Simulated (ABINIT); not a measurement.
# How far to go with the plane-wave cutoff: C (R-3m, 2 atoms in the cell)

```xyz
2
Lattice="0.0000 1.7924 1.7924 1.7924 0.0000 1.7924 1.7924 1.7924 0.0000" Properties=species:S:1:pos:R:3 pbc="T T T"
C      0.0289     0.0289     0.0289
C      0.8962     0.8962     0.8962
```

Computed with PBE, PAW (JTH v2.0 PBE PAW) (plane waves; ABINIT).

Base settings: pseudos = [C.GGA_PBE-JTH.xml]; ecut = 42 Ry; pawecutdg = 84 Ry; pawxcdev = 0; ixc = 11; occopt = 3; tsmear = 0.00036749 Ha; ngkpt = 4 4 4; nshiftk = 1; shiftk = 0 0 0.

Moved along: pawecutdg.

The second cell is the first with its lattice scaled by 0.98.

The mesh stays at the base's, so the ladder's end is converged at best in this setting alone.

Only quantities that move along the ladder and can be compared are tabulated.

The count of work is k-points × plane waves × bands × iterations; it is no time. 

The starting cell has typed, rounded lattice constants, without a prior relaxation at this level. Its lattice was rescaled by up to half a per cent. One atom was moved a little off its site on purpose. In the base run, with a pressure of about -3 GPa the cell is away from its equilibrium volume at this level. In the base run, forces exceed 1 eV/Å.

Steps (ecut): 14.6 Ry; 16.8 Ry; 19 Ry; 20 Ry; 24 Ry; 26 Ry; 30 Ry; 34 Ry; 38 Ry; 42 Ry; 46 Ry; 50 Ry; 56 Ry; 64 Ry; 74 Ry; 84 Ry; 100 Ry.

Question: What is the coarsest ecut that holds the forces within 0.01 eV/Å of the last step, with all finer ones?

Answer: 42 Ry, at 0.27 of the last step's count of work; the step before is off by 0.014 eV/Å.

Question: What is the coarsest ecut that holds the energy of the compressed cell less the first within 0.2 meV/atom of the last step, with all finer ones?

Answer: 50 Ry, at 0.36 of the last step's count of work; the step before is off by 0.35 meV/atom.

Question: What is the coarsest ecut that holds the free energy within 2 meV/atom of the last step, with all finer ones?

Answer: 64 Ry; the step before is off by 2.8 meV/atom.

```tsv
ecut	free energy less the last step's (meV/atom)	energy of the compressed cell less the first (meV/atom)	pressure (GPa)	largest difference of a force vector from the last step's (eV/Å)	count of work / last
14.6 Ry	2210.86	-19.16	-128.05	0.292	0.057
16.8 Ry	993.18	44.71	-79.31	0.215	0.075
19 Ry	496.43	32.11	-50.21	0.240	0.081
20 Ry	318.82	45.90	-37.29	0.162	0.094
24 Ry	97.29	13.38	-15.97	0.052	0.12
26 Ry	55.78	21.15	-10.67	0.021	0.13
30 Ry	22.61	22.81	-5.47	0.002	0.16
34 Ry	11.82	22.70	-3.95	0.006	0.20
38 Ry	7.07	22.50	-3.41	0.014	0.23
42 Ry	5.25	22.01	-3.23	0.001	0.27
46 Ry	4.29	22.04	-3.12	0.004	0.31
50 Ry	4.30	21.60	-3.31	0.005	0.36
56 Ry	2.81	21.74	-3.59	0.001	0.42
64 Ry	0.30	21.78	-3.46	0.000	0.51
74 Ry	0.04	21.71	-3.15	0.001	0.64
84 Ry	0.66	21.66	-3.29	0.000	0.78
100 Ry	0.00	21.68	-3.33	0.000	1.0
```

The energy difference between the two cells stays within 1 meV/atom of the last step's from 38 Ry on, the total only from 64 Ry on: much of the error is common to both cells and cancels.

Two neighbours can agree and both be off: 46 Ry and 50 Ry differ by 0.01 meV/atom in the free energy, yet lie about 4.3 meV/atom from the last step.

At the lowest cutoff the pressure lies 125 GPa under the last step's, the usual sign of Pulay stress in an incomplete plane-wave basis.
